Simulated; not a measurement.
Base system: ZnO in the wurtzite structure (space group P6_3mc, No. 186).

```
ZnO
1.0
    3.27991     0.00000     0.00000
   -1.63996     2.84049     0.00000
    0.00000     0.00000     5.29408
Zn O
2 2
Direct
  0.66667   0.33333   0.00214
  0.33333   0.66667   0.50214
  0.66667   0.33333   0.62306
  0.33333   0.66667   0.12306
```

Calculations: PBE, PAW, 420 eV (no spin-orbit coupling), earlier PAW set.

Carriers are added at fixed cell with a uniform background; the Fermi–Dirac width is that of 300 K.

One change was made to it. Results:

| quantity | base | after |
|---|---|---|
| gap between the host's bands | 0.74 eV | 0.56 eV |
| Fermi level relative to the doped band's edge (positive inside the band; to 0.05 eV) | – | +2.70 eV |
| gap character | direct at Γ | direct at Γ |

Problem. Which of these changes matches the shifts?
A) holes 5.0×10^21 cm⁻³
B) electrons 5.0×10^21 cm⁻³
C) electrons 7.0×10^21 cm⁻³
D) holes 1.0×10^22 cm⁻³

Solution. C, electrons 7.0×10^21 cm⁻³. For comparison, the Fermi level from band edge in the other runs: holes 5.0×10^21 cm⁻³ gives +0.25 eV; holes 1.0×10^22 cm⁻³ gives +0.40 eV; electrons 5.0×10^21 cm⁻³ gives +2.40 eV.

Carriers are added with a uniform compensating background; total energy and stress of such cells depend on the potential's zero and are not compared; many-body gap narrowing is missing at this level. Stability against distortions was not tested.
